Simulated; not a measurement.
Consider this model of amorphous Ta₁₈O₄₀.

```xyz
58
Lattice="9.3570 0.0000 0.0000 0.0000 9.3570 0.0000 0.0000 0.0000 9.3570" Properties=species:S:1:pos:R:3 pbc="T T T"
Ta     3.1641     5.7904     1.1755
Ta     3.6158     1.3142     7.0371
Ta     9.3456     1.0166     6.1624
Ta     6.9089     5.7394     5.3706
Ta     1.9052     3.7718     5.7377
Ta     5.2937     4.4863     7.3397
Ta     5.7818     0.5249     4.3776
Ta     0.4702     7.0065     6.8295
Ta     0.8380     6.0744     3.5005
Ta     4.3947     7.5259     8.1779
Ta     8.9603     7.1862     1.1081
Ta     7.7709     3.1906     4.3302
Ta     6.4157     6.4772     2.7765
Ta     1.9498     2.1762     0.8089
Ta     7.3585     0.2581     9.2571
Ta     4.8672     4.0478     4.7565
Ta     2.1846     8.7995     3.4838
Ta     7.9243     3.6018     0.6739
O      5.8174     2.3933     3.7568
O      3.5607     4.7491     6.2107
O      3.1591     7.5475     0.3352
O      5.6336     8.8147     8.7483
O      1.4094     7.2045     5.0150
O      6.4804     8.2370     3.6938
O      5.6240     6.5020     7.0204
O      3.9763     5.5303     8.6904
O      0.7274     8.8728     7.1133
O      0.2878     2.9425     0.1380
O      8.1097     7.1105     6.1973
O      7.6863     5.4011     1.4385
O      2.7884     6.9201     2.9010
O      7.7886     1.1088     4.8494
O      4.9187     5.6891     1.8376
O      1.1373     0.4221     4.7132
O      4.5958     2.6582     7.8391
O      9.0881     9.1176     0.4380
O      5.1572     6.0017     4.3102
O      1.1104     5.6870     1.5412
O      0.0651     6.6744     8.6686
O      3.3862     8.5929     7.0477
O      4.0109     0.0136     3.7734
O      2.8457     1.1737     8.9249
O      1.0733     5.1161     6.7712
O      6.8844     4.1491     8.5738
O      0.5498     8.0049     2.6213
O      3.5041     2.4208     5.3580
O      8.7195     5.1229     4.4277
O      6.6457     3.6218     5.9555
O      7.9399     0.9120     7.5860
O      8.3151     3.0723     2.5528
O      2.9201     3.7222     1.1391
O      6.9407     1.8715     0.7308
O      1.6769     2.0227     6.8717
O      1.9875     0.9674     2.2316
O      9.3396     2.9440     5.5218
O      5.3107     0.6095     6.1496
O      7.1284     7.8205     1.1910
O      1.8848     4.3602     3.9369
```

Computed with PBE, without spin polarisation, scalar-relativistic without spin-orbit coupling (plane waves to 420 eV, PAW). The usual formal charges leave 10 electrons over, so the level spacing at the Fermi energy parts defect or band states and needn't be the band gap.

A CHGNet melt-quench gave the starting glass, which DFT then relaxed. O atoms were pushed apart under 1.9 Å during the dynamics, to hinder bonds among them. The hot cell started wider than the set density and was brought back towards it in steps. It is the lowest in DFT energy of 2 quenches. It is a model cell: composition and starting density were chosen by hand, and all elements were melted together. No dispersion term was used. Its density started from a set value of 7.90 and ended at 7.90 g/cm³. The simulated quench (nominally 240 K/ps over its main leg) is rapid and tends to freeze in more defects than a deposited or slowly cooled glass has. One small periodic cell is one sample of the glass; other quenches scatter about these values. The volume was held where the preparation left it, at a PBE pressure of 0.4 GPa. Stress components on the final sampling reach 3.2 GPa. On a 2×2×2 Γ-centred mesh force components of up to 0.26 eV/Å stay, since the relaxation ran on the zone centre alone.

Cut-offs for bonds: Ta-Ta 3.12 Å, Ta-O 2.46 Å, O-O 1.58 Å. Two cations that share two anions don't count as bonded, nor two that share one unless they lie closer than Ta-Ta 3.04 Å.

Task: Give the coordination numbers, mean bond lengths and angles.

Result: 
```yaml
Mean coordination of Ta by anions: 5.44 (1 with 4, 8 with 5, 9 with 6); 1 close Ta-Ta contact in the whole cell besides
Mean coordination of O: 2.45 (23 with 2, 16 with 3, 1 with 4)
Mean Ta-O bond: 2.020 Å (spread 0.111 Å, 98 counted)
Mean Ta-Ta close contact: 2.742 Å (spread 0.000 Å, 1 counted)
Bond angle at Ta: mean 104.3°, spread 27.7°
Bond angle at O: mean 120.5°, spread 27.0°
```

Task: List the pairs of like atoms that count as bonded by the rules above.

Result: Ta4-Ta13 (2.74 Å). Ta4-Ta16 and Ta6-Ta16 lie closer still, but each pair shares two O atoms, so the counting rule leaves them out. That doesn't rule out metal-metal bonding between them.

Task: What Bader charges do the atoms carry, from a run on the zone centre alone?

Result: Means (range): Ta +2.61 e (+1.71 to +2.90), O -1.18 e (-1.26 to -1.10).
| atom | charge (e) |
|---|---|
| Ta1 | +2.88 |
| Ta2 | +2.89 |
| Ta3 | +2.90 |
| Ta4 | +1.71 |
| Ta5 | +2.83 |
| Ta6 | +2.35 |
| Ta7 | +2.84 |
| Ta8 | +2.82 |
| Ta9 | +2.51 |
| Ta10 | +2.82 |
| Ta11 | +2.54 |
| Ta12 | +2.50 |
| Ta13 | +2.23 |
| Ta14 | +2.81 |
| Ta15 | +2.82 |
| Ta16 | +1.84 |
| Ta17 | +2.87 |
| Ta18 | +2.86 |
| O19 | -1.24 |
| O20 | -1.19 |
| O21 | -1.14 |
| O22 | -1.16 |
| O23 | -1.22 |
| O24 | -1.18 |
| O25 | -1.22 |
| O26 | -1.24 |
| O27 | -1.13 |
| O28 | -1.17 |
| O29 | -1.14 |
| O30 | -1.25 |
| O31 | -1.20 |
| O32 | -1.22 |
| O33 | -1.14 |
| O34 | -1.13 |
| O35 | -1.11 |
| O36 | -1.12 |
| O37 | -1.17 |
| O38 | -1.23 |
| O39 | -1.17 |
| O40 | -1.13 |
| O41 | -1.17 |
| O42 | -1.10 |
| O43 | -1.16 |
| O44 | -1.15 |
| O45 | -1.20 |
| O46 | -1.23 |
| O47 | -1.26 |
| O48 | -1.22 |
| O49 | -1.14 |
| O50 | -1.16 |
| O51 | -1.14 |
| O52 | -1.12 |
| O53 | -1.21 |
| O54 | -1.14 |
| O55 | -1.21 |
| O56 | -1.11 |
| O57 | -1.22 |
| O58 | -1.18 |
